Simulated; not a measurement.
## Step by step: formation energy of PtF2 (rutile, P4₂/mnm) from the elements

Subject: the formation energy of PtF2 (rutile, P4₂/mnm) from the elements. Reaction: Pt (fcc) + F2 (gas) → PtF2 (rutile). The sign is products less reactants. The value is per atom of the solid.

PtF2 (rutile, P4₂/mnm), 6 atoms in the cell; this is a structure built by hand that this text hasn't matched to a measured one; metallic (partly filled levels) with PBE. No starting moments were set and no magnetic order was tried, though Pt(II), d⁸ in an octahedron of F, can carry a moment; a magnetic state could lie lower and open a gap. Conventional cell: a = b = 4.819 Å, c = 3.798 Å, α = β = γ = 90.00°.

Method: PAW, neutral cells at 0 K with nuclei at rest, on structures from PBE. The program runs with its default PAW set. Other levels take these structures. The lattices are those relaxed with PBE, so at other levels the solids can be strained, which adds to the spread. A dispersion term (D3(BJ), or D4 for r2SCAN) was computed beside these levels and is taken off wherever the name lacks it. The runs are scalar-relativistic, without spin-orbit coupling.

Total energies of the cells in eV, at zero smearing width. They compare only within one column; the weights balance every element.

```tsv
cell	atoms	weight	PBE	RPBE
PtF2 (rutile)	6	+1	-28272.08243	-28308.03161
Pt (fcc)	1	−2	-12523.01641	-12536.78570
F2 (gas)	2	−2	-1611.18697	-1615.58667
```

PBE: (-28272.08243) − 2 × (-12523.01641) − 2 × (-1611.18697) = -3.676 eV; dividing by 6 atoms gives -0.61 eV/atom.

RPBE: (-28308.03161) − 2 × (-12536.78570) − 2 × (-1615.58667) = -3.287 eV; dividing by 6 atoms gives -0.55 eV/atom.

What follows from the PBE value: A formula unit of PtF2 has 3 atoms, so it forms with -0.6126 × 3 = -1.838 eV, or -177.3 kJ/mol at 96.485 kJ/mol per eV.
